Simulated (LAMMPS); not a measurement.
MD from the crystal across the composition of Si (diamond structure) with a share x of Si sites Ge; each row has its own temperature.

All values are model results, not measurements: classical MD, pair style tersoff, file SiCGe.tersoff (SiCGe.tersoff-Si(D)-Ge), run in LAMMPS.

| x | volume | state | enthalpy | T (K) |
|---|---|---|---|---|
| 0.1 | 20.7398 ± 0.0008 Å³/atom | crystal; no diffusion seen in 30 ps | -4.2454 ± 0.0004 eV/atom | 1150 |
| 0.25 | 21.115 ± 0.001 Å³/atom | crystal; no diffusion seen in 30 ps | -4.1375 ± 0.0003 eV/atom | 1100 |
| 0.5 | 21.7643 ± 0.0008 Å³/atom | crystal; no diffusion seen in 30 ps | -3.9640 ± 0.0003 eV/atom | 1010 |
| 0.75 | 22.437 ± 0.001 Å³/atom | crystal; no diffusion seen in 30 ps | -3.7923 ± 0.0003 eV/atom | 930 |
| 0.9 | 22.853 ± 0.001 Å³/atom | crystal; no diffusion seen in 30 ps | -3.6911 ± 0.0003 eV/atom | 880 |

Caution: the random arrangement on this lattice is imposed, and need not be a phase that exists in equilibrium.

Caution: a run this short can hold a crystal over, or a liquid under, the potential's own melting point, which these runs don't give.

States go by the mean squared displacement: a species diffuses where it passes 1.5 Å², still rises and gives D over 1e-6 cm²/s; a crystal has left its structure where atoms lie 0.35 Å off their sites on average or a cubic box changes its shape by 3 %, or the axial ratios of another lie 8 % off the starting cell's, which the potential's own relaxation can also do.

The ± values are statistical; the model's systematic error is not in them.
